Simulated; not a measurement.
Nb3Ga: pressure series

Base system: Nb$_{3}$Ga in the A15 (Cr3Si type) structure (space group Pm-3n, No. 223; a = 5.1201 Å).

Cell and atoms are relaxed at each pressure.

The values are results of PBEsol/PAW, no spin-orbit coupling, not measurements.

| pressure (GPa) | volume per atom (Å³/atom) |
|---|---|
| 0 | 16.778 |
| 0.3 | 16.750 |
| 0.7 | 16.713 |
| 1.5 | 16.640 |
| 3 | 16.505 |
| 5 | ? |
| 7.5 | 16.134 |

Problem. Fit the third-order Birch–Murnaghan form P(V) = (3B₀/2)[(V₀/V)^(7/3) − (V₀/V)^(5/3)]·[1 + (3/4)(B₀′ − 4)((V₀/V)^(2/3) − 1)] (squares taken in P) to the rows shown and predict the withheld row.

Solution. Least squares on the printed values gives V₀ = 16.778 Å³/atom, B₀ = 177 GPa, B₀′ = 4.0; this predicts 16.335 Å³/atom, and the run gives 16.335 Å³/atom, in agreement.

Load acts through the strain it causes; cell and atoms are relaxed under it. Stability against distortions was not tested. Competing high-pressure phases were not computed. The final runs are not spin-polarised.
